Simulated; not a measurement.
The starting structures come from a database of crystals and need not be the phases stable at ambient conditions.

 Where the default PAW files enter, the runs use the earlier of the program's two default sets.

Given:

```
CELL_PARAMETERS angstrom
      4.19870     0.00000     0.00000
      0.00000     4.19870     0.00000
      2.09935     2.09935     2.96893
ATOMIC_POSITIONS crystal
  Mg 0.00000 0.00000 0.00000
  Se 0.75000 0.25000 0.50000
```

Space group of this cell: F-43m, zinc blende. The cell is taken as given.

All values below come from r2SCAN (plane waves, PAW).

The current runs along the normal of the first two printed vectors; no spin-orbit coupling. Scaled by the factor s: all lengths (ions clamped). Meshes 10×10×10 and 8×8 across the current in all rows.

```json
[
 {"s": "0.98", "mean pressure (GPa)": "3.7", "slowest mid-gap decay constant κ (1/Å)": "0.236"},
 {"s": "1.00", "mean pressure (GPa)": "0.3", "slowest mid-gap decay constant κ (1/Å)": "0.226"},
 {"s": "1.02", "mean pressure (GPa)": "-2.4", "slowest mid-gap decay constant κ (1/Å)": "?"}
]
```

Problem. Take the slope of the slowest mid-gap decay constant κ against ln s from the two given rows, extrapolate to s = 1.02, and say what the run there gives.

Solution. Slope = (0.236 − 0.226) / ln 0.98 = -0.495 1/Å. The line gives 0.226 + (-0.495) × ln 1.02 = 0.216 1/Å. The run gives 0.215 1/Å, which agrees with the line to within the rounding and the coarse energy steps at which κ was sampled near mid-gap.
